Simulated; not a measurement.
Start from Al in the fcc (Cu type) structure (space group Fm-3m, No. 225; a = 3.992 Å; relaxed with 0.1 eV smearing). Axes: x, y, z lie along the cube axes.

The values are results of Kohn–Sham DFT with the r2SCAN functional, run with PAW and 500 eV plane waves, spin-orbit coupling left out, earlier PAW set, not measurements.

Base values:

```
Quantity                        Result
-----------------------------  -------
Shortest interatomic distance  2.823 Å
```

One thing is altered: compressive biaxial strain of 1.92 % in the plane normal to [001], as in epitaxy on a mismatched substrate; the out-of-plane cell vector and the atoms relax.

Question: How does this affect the in-plane stress?

Answer: The mean in-plane stress (compression positive) is +3.0 GPa.

Question: How does this affect the out-of-plane strain?

Answer: The out-of-plane strain amounts to +1.94 %.

The shortest interatomic distance lies in the strained plane, so it shrinks with the imposed strain, from 2.823 Å to 2.769 Å.

No phonon test of stability was made.
